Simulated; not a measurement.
The parent structure is Ag in the fcc (Cu type) structure (space group Fm-3m, No. 225; a = 4.1046 Å; relaxed with 0.1 eV smearing).

Structures relaxed with Kohn–Sham DFT with the r2SCAN functional, run with PAW and 500 eV plane waves, without spin-orbit coupling, earlier PAW set.

Base:

Simulated powder pattern, Cu Kα, λ = 1.54184 Å (kinematic, ideal powder, no thermal factors, no anomalous dispersion; the 10 strongest lines at most, above 2 %, up to 2θ = 90°):

| 2θ (°) | I/Imax (%) | hkl |
|---|---|---|
| 37.97 | 100 | (111) |
| 44.13 | 48 | (200) |
| 64.18 | 30 | (220) |
| 77.06 | 35 | (311) |
| 81.18 | 10 | (222) |

One thing is altered: an isotropic linear strain of −0.55 %; the atoms relax in the strained cell.

After the change:

Simulated powder pattern, Cu Kα, λ = 1.54184 Å (kinematic, ideal powder, no thermal factors, no anomalous dispersion; the 10 strongest lines at most, above 2 %, up to 2θ = 90°):

| 2θ (°) | I/Imax (%) | hkl |
|---|---|---|
| 38.19 | 100 | (111) |
| 44.38 | 48 | (200) |
| 64.57 | 30 | (220) |
| 77.57 | 35 | (311) |
| 81.72 | 10 | (222) |

The indices refer to the base's conventional cell; one index is shown for lines that coincide.

No phonon test of stability was made.
